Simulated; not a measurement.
Si on the 1x1 (0001) surface of hexagonal WC (cut with top plane W), one in a 2x2 cell, energies for each (29.6 Å²). Energies are against the energy per atom of crystalline silicon (not a free Si atom), without zero-point or thermal terms; each row is named by its start.

Host crystal: hexagonal WC, a metal or without a clear band gap (PBE).

These are PBE (plane waves to 420 eV, PAW) values and carry that method's errors.

Model: 29-atom slab, 8.4 Å thick at the start under the adsorbate (thin: gaps and levels are the slab's own), 6x6x1 mesh, Fermi-Dirac 0.1 eV, dipole correction, 12 atoms held, the rest relaxed; each run with such symmetry as its start has; spin where the adsorbate may keep a moment, no spin-orbit, no U, no dispersion correction.

A negative adsorption energy means that the adsorbate is more stable on the surface than in its reference. Heights count from the host atoms within 0.3 Å of the top one.

| starting site | E_ads (eV) | height (Å) | nearest host atom (Å) | bonded to | Δ work function (eV) | lateral drift (Å) | moment (μB) |
|---|---|---|---|---|---|---|---|
| top W | 1.09 | 2.40 | W 2.39 | W | -0.01 | 0.0 | 0.0 |
| over C at depth 1.4 Å | -0.31 | 1.86 | W 2.53 | 3 W | 0.31 | 0.0 | – |
| hollow W-W-W | 0.06 | 1.90 | W 2.56 | 3 W | 0.09 | 0.0 | – |
| bridge W-W (span 2.9 Å) | -0.32 | 1.91 | W 2.44 | 2 W (a third at 3.01 Å) | 0.17 | 0.2 | – |
